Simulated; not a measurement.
Migration barriers of interstitials in oxides: PBE bands (plane waves to 420 eV, PAW, climbing-image NEB) beside r2SCAN single points (500 eV) at the PBE geometries. Forward barriers of single hops from the lowest site run, static nuclei, no finite-size correction. The rows are a random draw from the bands that converged and passed our checks of state and shape. Saddle orders were checked for a part of the study's bands only and are not shown. Charge states are imposed.

```csv
Defect,Route,"Hop (Å), direction in the unit cell","End over start, densest mesh run (eV)",Cell and PBE mesh,r2SCAN k-points,PBE (eV)
"interstitial O in corundum, charge -2",O moves farthest,"1.09 along (0.23, 0.03, -0.02)",0.00,"120 sites, Γ",same mesh,0.52
"interstitial O in anatase TiO2, charge 0",O moves farthest,"1.88 along (-0.31, -0.31, 0.09)",0.00,"108 sites, Γ",same mesh,1.10
"interstitial N in beta Ga2O3, charge -1",N moves farthest,"2.11 along (0.00, 0.68, 0.00)",0.00,"120 sites, Γ",same mesh,1.01
"interstitial Na in theta Al2O3, charge +1",Na moves farthest,"1.69 along (-0.05, 0.50, -0.13)",0.00,"120 sites, Γ",same mesh,0.34
"interstitial O in rock-salt CaO, charge -2",O moves farthest,"2.42 along (0.00, 0.00, -0.50)",0.00,"64 sites, Γ",same mesh,1.16
"interstitial Al in wurtzite ZnO, charge +3",Al moves farthest,"1.06 along (-0.32, 0.00, 0.00)",0.00,"72 sites, one k-point at (0.125, 0.250, 0.250)",same mesh,0.25
"interstitial N in rutile TiO2, charge -1",N moves farthest,"2.95 along (0.00, 0.00, -0.99)",0.00,"72 sites, one k-point at (0.250, 0.250, 0.250)",same mesh,1.99
"interstitial F in rutile SnO2, charge -1",F moves farthest,"1.64 along (0.00, 0.06, 0.50)",0.00,"72 sites, one k-point at (0.250, 0.250, 0.250)",same mesh,0.09
```

Q: What does r2SCAN give for each row, and how does it differ from PBE over these rows?

A: In the order of the rows: 0.53, 1.24, 1.11, 0.39, 1.20, 0.43, 2.15, 0.07 eV. Against PBE it lies higher in 6 of 8 rows and lower in 0 (differences over 0.03 eV). The mean difference is +0.08 eV (median +0.08) and the mean size 0.09 eV; the largest, +0.18 eV, is in row 6.
